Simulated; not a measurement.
Start from GaAs in the rock salt structure (space group Fm-3m, No. 225; a = 5.3295 Å; a hypothetical phase, not in the database extracts checked). Axes: x, y, z lie along the cube axes.

Calculations: r2SCAN (PAW, no spin-orbit coupling).

Free-standing slabs (2 atom(s) a layer) normal to the z axis with 15 Å of vacuum; in-plane cell held at bulk.

A slab of 4 layers was cut from it and its atoms were relaxed. Results:

The shortest interatomic distance drops by 0.0933 Å to 2.571 Å; the excess energy per area of both faces (slab less bulk energy over the cell's area: twice a surface energy) amounts to 0.7 J/m² (uncertain by up to 0.09 J/m²).

For comparison, the shortest interatomic distance in slabs of other thickness, which doesn't change steadily with the number of layers: 5 layers gives 2.542 Å; 7 layers gives 2.504 Å; 2 layers gives 2.546 Å.

Slab and bulk use different k-meshes, which limits the precision of the excess energy. Stability against distortions was not tested. The final runs are not spin-polarised.
